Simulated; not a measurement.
# Nb, element substitutions

Start from Nb in the bcc (W type) structure (space group Im-3m, No. 229; a = 3.271 Å).

Each row replaces one element on all its sites; cell and atoms are relaxed.

Levels (PAW, earlier PAW set): PBEsol (420 eV, scalar-relativistic without spin-orbit coupling); r2SCAN (500 eV, no SOC); PBEsol+SOC (420 eV, with spin-orbit coupling).

Pressures by level, all at the geometries relaxed with PBEsol:

```json
[
 {"case": "base", "PBEsol": "0.0 GPa", "r2SCAN": "5.3 GPa", "PBEsol+SOC": "0.0 GPa"},
 {"case": "Nb → Sb", "PBEsol": "0.0 GPa", "r2SCAN": "2.7 GPa", "PBEsol+SOC": "0.1 GPa"},
 {"case": "Nb → Y", "PBEsol": "0.0 GPa", "r2SCAN": "3.0 GPa", "PBEsol+SOC": "0.0 GPa"},
 {"case": "Nb → Ni", "PBEsol": "0.0 GPa", "r2SCAN": "2.8 GPa", "PBEsol+SOC": "–"}
]
```

The magnetic state is the one reached from the starting moments; the real material's order can differ, and small cells can't hold many antiferromagnetic ones. Single points use the geometry relaxed with PBEsol. Their cutoffs differ, which shifts pressures a little. The spin-orbit shifts are approximate. No phonon test of stability was made. Y takes the bcc structure only at high temperature; at room temperature and ambient pressure it is hcp. For Sb and Ni in this form, whether it has been made was not checked. For Nb → Ni the moment fell from the 2.0 μB set at the start to about 0.5 μB per atom with PBEsol, so the cell stays ferromagnetic. Spin-polarised in the final run: PBEsol Ni and r2SCAN Ni; the other scalar runs are not. Y has a high density of states at the Fermi level and may be magnetic at this level. This is not the structure that Sb has at room temperature and ambient pressure. This is not the structure that Ni has at room temperature and ambient pressure.
